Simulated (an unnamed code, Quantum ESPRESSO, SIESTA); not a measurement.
# One structure in several programs: SrNiO3 (Cmmm, 5 atoms in the cell)

Self-consistent single point.

```xyz
5
Lattice="2.8068 -2.8145 0.0000 2.8068 2.8145 0.0000 0.0000 0.0000 3.9774" Properties=species:S:1:pos:R:3 pbc="T T T"
Sr     2.8068     0.0000     1.9887
Ni     0.0000     0.0000     0.0000
O      0.0000     0.0000     1.9887
O      1.4034    -1.4073     0.0000
O      1.4034     1.4073     0.0000
```
Moments meant for the start (each program seeds them in its own way; μB, in the order of the atoms Sr Ni O O O): 0.0 2.0 0.0 0.0 0.0.

All programs got the same cell, k-point mesh and kind of occupations, and the same starting moments (in the unnamed code's words: kpoints.mp_grid.grid = 5 5 5; magnetization.spin_polarized = true; scf.occupations.method = gaussian; scf.occupations.width = 0.1 eV); potentials, basis and cutoffs are each program's usual ones.

```csv
code,model,pressure (GPa),size of the net moment (μB/atom),k-points,cutoff
SIESTA,"GGA PBEsol, numerical atomic orbitals DZP, PseudoDojo PBEsol standard norm-conserving potentials (rewritten from UPF to PSML)",-15.20,0.22,63,grid 350 Ry
unnamed code,"PBEsol, PAW files made with PBE",-17.77,0.22,27,420 eV
Quantum ESPRESSO,"PBEsol, GBRV 1.5 ultrasoft (PBESOL) pseudopotentials",-17.32,0.22,27,50 Ry
```

The spread over the programs that give each value: pressure within 2.57 GPa; size of the net moment within 0.00 μB/atom.

The starting cell comes from a database of computed structures (which also holds hypothetical and non-ambient phases and stackings), without a prior relaxation at this level. Its lattice was rescaled by a random factor within 2.5 % of one. On the unnamed code's run: The moment on Ni fell from 2.0 to 0.43 μB, while each oxygen took up about 0.19 μB along the same direction; this ferromagnetic state need not be the lowest. In the base run, with a pressure of about -17 GPa the cell is away from its equilibrium volume at this level.

### Question
Why do the programs differ, and what cannot be compared?

### Answer
Differences of this kind can come from the potentials, where these differ, and from what each basis and cutoff leave unconverged. The zero of total energies and Fermi levels follows the potentials and each program's conventions, so they are not compared here. SIESTA uses small atom-centred bases, whose incompleteness enters pressures, forces and empty levels differently from a plane-wave cutoff. The unnamed code's pressure is given at a fixed set of plane waves, as the other plane-wave codes print theirs; with its correction for the finite basis it is -17.39 GPa (the shift of 0.39 GPa shows how far the cutoff is from converged). Site moments depend on each program's spheres or projections; the total moment of the cell does not. The programs reduce the same mesh by symmetry to different extents, which changes the work and not the result. In the pressure, SIESTA (by 2.35) lies more than 1 GPa from the median of the plane-wave programs.

Left out of this page: ABINIT, GPAW and FLEUR (stopped by limits of time or memory).

The unnamed code is a program for electronic structure.

Keys are those of the unnamed code.
